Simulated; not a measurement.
Start of a relaxation of Ga(P,As) alloy cell Ga8As7P (zinc blende start), prepared with a machine-learned potential:

```
CELL_PARAMETERS angstrom
      0.00000     5.71411     5.71411
      5.71411     0.00000     5.71411
      5.71411     5.71411     0.00000
ATOMIC_POSITIONS crystal
  Ga 0.99964 0.99964 0.00107
  Ga 0.99964 0.99964 0.49964
  Ga 0.98427 0.50524 0.00524
  Ga 0.99964 0.50107 0.49964
  Ga 0.50524 0.98427 0.00524
  Ga 0.50107 0.99964 0.49964
  Ga 0.50524 0.50524 0.00524
  Ga 0.50524 0.50524 0.48427
  As 0.12510 0.12510 0.12490
  As 0.12500 0.12500 0.62500
  As 0.12510 0.62490 0.12490
  As 0.12510 0.62490 0.62510
  As 0.62490 0.12510 0.12490
  As 0.62490 0.12510 0.62510
  P  0.62500 0.62500 0.12500
  As 0.62490 0.62490 0.62510
```

The numbers are results of PBE (plane waves to 420 eV, PAW), not measurements. No spin–orbit coupling. Its k-point mesh 4×4×4, Fermi–Dirac width 0.01 eV.

Held fixed: nothing of the cell; free forces relaxed under 0.03 eV/Å.

### Question
What does it relax into, and how much energy is released?

### Answer
The energy falls by 0.075 eV, and the end has space group F-43m, which the start had and the run cannot lower.

```
CELL_PARAMETERS angstrom
      0.00000     5.71315     5.71315
      5.71315     0.00000     5.71315
      5.71315     5.71315     0.00000
ATOMIC_POSITIONS crystal
  Ga 0.99984 0.99984 0.00049
  Ga 0.99984 0.99984 0.49984
  Ga 0.99258 0.50247 0.00247
  Ga 0.99984 0.50049 0.49984
  Ga 0.50247 0.99258 0.00247
  Ga 0.50049 0.99984 0.49984
  Ga 0.50247 0.50247 0.00247
  Ga 0.50247 0.50247 0.49258
  As 0.12515 0.12515 0.12485
  As 0.12500 0.12500 0.62500
  As 0.12515 0.62485 0.12485
  As 0.12515 0.62485 0.62515
  As 0.62485 0.12515 0.12485
  As 0.62485 0.12515 0.62515
  P  0.62500 0.62500 0.12500
  As 0.62485 0.62485 0.62515
```
